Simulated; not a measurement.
## CsPbBr3: energy against strain

CsPbBr3 (cubic perovskite, Pm-3m, 43.260 Å³/atom at rest, cube axes along x, y and z) under a strain ε along a cube axis (axis z), the other axes held. PBE in a plane-wave DFT program (PAW, default set), 420 eV, 6×6×6 Γ-centred mesh, Fermi-Dirac smearing 0.05 eV; ions are relaxed within the symmetry of each cell.

Here s stands for strain and y for E less E0.

| strain (%) | E less E0 (meV/atom) |
|---|---|
| -3.00 | ? |
| -1.20 | 0.87 |
| -0.60 | 0.21 |
| 0.00 | 0.00 |
| 0.60 | 0.20 |
| 1.20 | 0.78 |

The 5 complete rows are fitted with a parabola, y against s. Least squares gives y = -0.001 - 0.0317·s + 0.5734·s². Residuals (row less fit): 0.007, -0.014, 0.001, 0.014, -0.007; standard error 0.016 (degrees of freedom: 2). Twice the quadratic coefficient over the volume, 2 × 0.5734 meV × 10⁴ × 0.1602 / 43.260 Å³, is the elastic constant C11 = 42 ± 0.9 GPa.

Task: What does the fit predict for y at s = -3.00, and how far is the calculated value from it?

Result: y = -0.001 - 0.0317 × (-3.0) + 0.5734 × (-3.0)² = 5.255 meV/atom. The calculation gives 5.84 meV/atom, 0.585 meV/atom above the prediction (10.0 % of the range of y in the table). The row lies outside the fitted rows, so this is an extrapolation. From the scatter of the fitted rows alone, a prediction at this place has a standard error of 0.101 meV/atom, so the miss is 5.8 times that.

One order more, fitted to all 11 runs of the series, follows each within 0.01, so the miss is the next term of a smooth law. The primitive cell can neither tilt nor turn polar against its symmetry, as such crystals can under strain. CsPbBr3 is here the ideal cubic form; the compound distorts at low or room temperature. Rows are the converged runs of the series near zero and its far end; series whose fitted rows scatter by over a few per cent of the range, as at a crossing or softening among them, aren't shown in this form. Most that stay on the fit to the last digits aren't either.
